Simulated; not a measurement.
A geometry from early in the relaxation of the (10-10) surface of hcp Zr in its 1x1 cell, outermost plane spacing 0.93 Å in the ideal cut.

```xyz
10
Lattice="3.2325 0.0000 0.0000 0.0000 5.1700 0.0000 0.0000 0.0000 28.5000" Properties=species:S:1:pos:R:3 pbc="T T T"
Zr     1.6162     1.2925     8.1846
Zr     0.0000     3.8775     9.1177
Zr     0.0000     1.2925    10.9840
Zr     1.6162     3.8775    11.9171
Zr     1.6162     1.2925    13.7834
Zr     0.0000     3.8775    14.7166
Zr     0.0000     1.2925    16.5829
Zr     1.6162     3.8775    17.5160
Zr     1.6162     1.2925    19.3823
Zr     0.0000     3.8775    20.3154
```

Model: 10-atom slab, 12.1 Å thick at the start, 12x7x1 mesh, Fermi-Dirac 0.1 eV, dipole correction, one frame; held to the start's symmetry, so lower structures may exist; no spin, no spin-orbit, no U.

Q: Which of the free atoms feel forces over three tenths of the largest in PBE, and what are they?

A: 

```
atom  Fx (eV/Å)    Fy     Fz
----  ---------  ----  -----
Zr1        0.00  0.00   0.38
Zr10       0.00  0.00  -0.38
Zr3        0.00  0.00  -0.29
Zr8        0.00  0.00   0.29
```
